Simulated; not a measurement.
L1₀ (CuAu-type) FePd, relaxed (plane waves) with several semilocal functionals. Each gives its own volume and its own bulk modulus:

```csv
level,V0 (Å³/atom),bulk modulus (GPa),ln V0,ln B0
LDA,12.749,219.9,2.5455,5.3932
PBEsol,13.192,196.5,2.5796,5.2807
PBE,13.859,165.5,2.6289,5.1090
```

Q: Fit a straight line to ln B0 against ln V0. What does it predict for r²SCAN, whose volume is 13.695 Å³/atom?

A: With x = ln V0 and y = ln B0: means 2.58467 and 5.26097; Σ(Δx Δy) = -0.01200, Σ(Δx²) = 0.003516, so the slope is -3.41. At x = 2.6170 the line gives y = 5.26097 + (-3.41) × (2.6170 − 2.58467) = 5.1507, or 172.6 GPa. The run with r²SCAN gives 176.0 GPa, +2.0 % from the line. The rows used scatter about it by up to 0.2 %, while the largest value lies 33 % above the smallest. For comparison, PBE's own equation of state has B′ = 5.3, the slope −d ln B/d ln V at a fixed functional; the two needn't agree, since functionals also differ at one volume.

Spin-polarised runs: LDA (parallel moments), PBEsol (parallel moments), r²SCAN (parallel moments), PBE (parallel moments).

The program's density-functional and Hartree–Fock values are scalar-relativistic unless marked +SOC, with PAW data made under PBE.

The program is a first-principles code.
